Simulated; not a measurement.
Given:

```
CsSnI3
1.0
    6.27131     0.00000     0.00000
    0.00000     6.27131     0.00000
    0.00000     0.00000     6.23369
Cs Sn I
1 1 3
Direct
  0.00000   0.00000   0.00000
  0.50000   0.50000   0.50000
  0.50000   0.00000   0.50000
  0.00000   0.50000   0.50000
  0.50000   0.50000   0.00000
```

No spin polarisation.

Calculations: Kohn–Sham DFT with the PBE functional, run with PAW and 420 eV plane waves, scalar-relativistic without spin-orbit coupling. Settings: 6×6×6 k-points, 0.05 eV Fermi–Dirac smearing.

What stress (xx, yy, zz, yz, xz, xy; compression positive) does the calculation give?

(0.14, 0.14, 0.34, 0.00, 0.00, 0.00) GPa.

Predict the hole mass.

0.045 mₑ (at R).

Spin-orbit coupling, missing from the scalar runs, can matter with I. The levels and masses belong to the bands next to the band gap. The cells carry an imposed strain or load. Masses are band curvatures over ±0.01 Å⁻¹ around the edge. Whether these cells are dynamically stable was not tested. The cell was made from CsSnI3 in the cubic perovskite structure (space group Pm-3m, No. 221) by this change: uniaxial strain ε_zz = −0.60 %. Many cubic perovskites are stable only at high temperature; tilts and polar distortions were not tested.
